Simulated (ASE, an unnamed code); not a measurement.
A thermal frame of CoSi2, cell Co32Si64, first heated far above this temperature, then brought to it [in the CHGNet run: it was liquid; mean temperature 1756 K (target 1730 K); density 4.46 g/cm³, volume +11 % from the start crystal's; mean pressure 0.6 GPa against a target of 0], from MD with the machine-learned potential CHGNet 0.3.0 in ASE at 1730 K. DFT level: PBE (plane waves, PAW; the unnamed code).

```yaml
plane_wave_cutoff: 420 eV
k-points: one point, (1/4, 1/4, 1/4)
Fermi-Dirac width: 0.149 eV
spin: not polarised; no spin-orbit coupling
```

A check of the k-sampling: on the last frame of the same run a denser mesh moved the PBE forces by 0.038 eV/Å rms, the static pressure by -0.01 GPa and the free energy by 0 meV/atom.

```xyz
96
Lattice="11.1065 0.0000 0.0000 0.0000 11.1065 0.0000 0.0000 0.0000 11.1065" Properties=species:S:1:pos:R:3 pbc="T T T"
Co    -0.3003    -2.6266     2.5155
Si     0.3211     0.4083     7.3875
Si     5.3365    -2.5060     2.7915
Co     0.7853     2.4642     6.8590
Si    -1.3064     2.2214     0.5370
Si     0.4958     6.1576     2.6619
Co     2.7904     2.2966     1.0062
Si     3.2709     9.0313     0.8617
Si     3.7216     0.1963     2.4172
Co     3.6095     3.2647    -1.3181
Si     2.8464     3.6737     2.7976
Si     2.0478     3.4983     5.2473
Co    -1.3442    -2.8586     6.2189
Si    -2.1095     2.1671     8.4206
Si     2.2872     0.9151    10.5399
Co     0.1679     0.6950    10.8694
Si     3.6412    -2.8888     8.4842
Si     2.7166     2.9956     7.8058
Co     5.5287    -1.3822     8.4939
Si     5.2822     3.2894     7.6210
Si     3.2528    -0.8033     6.1554
Co     4.1820     2.8807     5.6432
Si     3.7794     0.2246     9.0708
Si     3.5326     5.4240     9.7249
Co    -1.0409     6.7188     0.3436
Si     2.1429     8.8983     2.7871
Si     2.2185     5.7850     7.7414
Co    -0.3113     5.5334     5.1858
Si     0.5700     6.5391    -1.1826
Si     1.2900    10.1823    -1.7649
Co     6.1058     8.8089     4.9654
Si     4.4111     6.8505     0.5306
Si     1.9534     6.2885     4.6809
Co     4.0790     4.7689     1.0630
Si     3.9347     5.0897     5.7660
Si     3.9091     8.2227     4.4716
Co    -0.1197     6.3615     7.5704
Si    -0.3695    10.7996    12.9666
Si    -1.2604     5.1714     9.3397
Co    -0.8160     9.1943     9.1825
Si    -0.7989     4.4331     6.9892
Si     1.7849     4.1727    11.0958
Co     1.1072     4.2423     8.9535
Si     5.1291     7.3732     7.1123
Si     5.4875     6.6588     4.2399
Co     2.9427     7.5594     6.5043
Si     3.3883     5.9260    13.9412
Si     6.8972    10.3867     6.6474
Co     7.4028    -0.5329    -0.3569
Si     8.1164     3.9052     5.8509
Si     4.3738     0.6619     4.7729
Co     0.8302     3.6821     3.2929
Si     6.4433    -0.3848     3.8173
Si     7.3948     3.5764     2.8983
Co    10.3009     1.6573     2.5297
Si     5.2557     2.6486     1.8857
Si     8.5769     0.2952     3.3590
Co     6.4890     0.6688     1.7413
Si    12.4686     1.2971     2.8059
Si    10.7187     2.6925     5.0700
Co     5.1103     0.7348     7.0899
Si     5.2232     2.1455    10.2471
Si     5.0558    -0.5598    10.9247
Co     7.3064     3.1801     9.4487
Si     6.9318     0.8092     8.9730
Si     6.9869     5.4242     8.6973
Co     7.5718     1.6925     6.6395
Si     9.3364     0.6819     6.0826
Si    11.2875     2.1539     9.1577
Co     8.7715     2.1944     4.4920
Si     9.3891    -0.1075    10.0970
Si     8.4843     4.2077    10.7938
Co     5.1041     4.2775     3.4958
Si    11.7401     9.8287     5.2503
Si     8.9397     5.4801     4.2040
Co     2.3283    10.5424     3.8299
Si     7.5219     9.6348     1.3617
Si     7.7482    12.6993    -0.1234
Co     7.8178     7.2441     4.6687
Si     7.4717     6.9440     0.0378
Si     8.8565     7.4203     2.1708
Co     9.3296     8.7790     0.2406
Si     9.7977     3.6699     2.6895
Si     9.2794     9.9409     7.6142
Co     6.1736     5.3428     6.0881
Si     7.7489     8.7044     9.3120
Si     0.2375     8.8743    11.2939
Co     5.5763     7.0454     9.4623
Si     8.8225     9.3089     4.4655
Si     6.0693    13.6930     5.2179
Co     7.3726     8.2816     7.2742
Si    11.8622     8.4350     7.1702
Si    11.0522     7.7838     4.5005
Co     8.4445     5.2152     1.7553
Si     8.6771     6.4812     7.0866
Si     6.3051     5.8839    13.3254
```

Forces from the machine-learned potential CHGNet 0.3.0 on some atoms (eV/Å):

| atom | Fx Fy Fz |
|---|---|
| Si41 | 0.553 -2.337 0.246 |
| Co64 | -2.506 -0.539 -1.852 |
| Co67 | -1.154 0.044 2.004 |
| Si75 | -1.069 0.041 -1.502 |
| Si93 | -0.197 -1.608 -0.059 |
| Co94 | -0.782 0.540 -0.216 |

Question: Give the DFT forces on the same atoms (eV/Å), the static pressure (no kinetic part).

Answer: 
```json
[
 {"atom": "Si41", "Fx Fy Fz": "-0.078 -2.822 0.411"},
 {"atom": "Co64", "Fx Fy Fz": "-2.696 -1.360 -2.226"},
 {"atom": "Co67", "Fx Fy Fz": "-1.485 -0.058 1.877"},
 {"atom": "Si75", "Fx Fy Fz": "-0.912 0.094 -1.288"},
 {"atom": "Si93", "Fx Fy Fz": "-0.419 -1.635 0.290"},
 {"atom": "Co94", "Fx Fy Fz": "-0.897 0.585 -0.236"}
]
```
* **static pressure (no kinetic part)**: 0.89 GPa
